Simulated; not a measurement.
A 16-atom cell of Ga(P,N) started in the zinc blende structure, site fractions P 0.750, N 0.250, short-range order -0.11 in the first shell of the mixed sites (0 is random, a negative value favours unlike neighbours), space group Amm2 at the end, an ordered arrangement that its symmetry holds. The mixed sublattice has 8 sites.

The mixing enthalpy is taken against the end members in the zinc blende type (which need not be the stable form of GaN), relaxed in the same cell and mesh.

Method: PBE (plane waves to 420 eV, PAW). Spin–orbit coupling is left out; PBE gaps are too small against experiment. Its k-point mesh 4×4×4, Fermi–Dirac width 0.01 eV.

```tsv
cell	energy at zero smearing (eV)
GaP	-36316.459
GaN	-33343.259
Ga4NP3	-35570.466
```

Question: Work out the mixing enthalpy per mixed site and the interaction parameter Ω of a regular solution.

Answer: With x = 2/8 of the second end member, ΔH = [-35570.466 − 6/8 × (-36316.459) − 2/8 × (-33343.259)] / 8 = 337 meV against the separate end members. Ω = ΔH / x(1 − x) = 1796 meV.
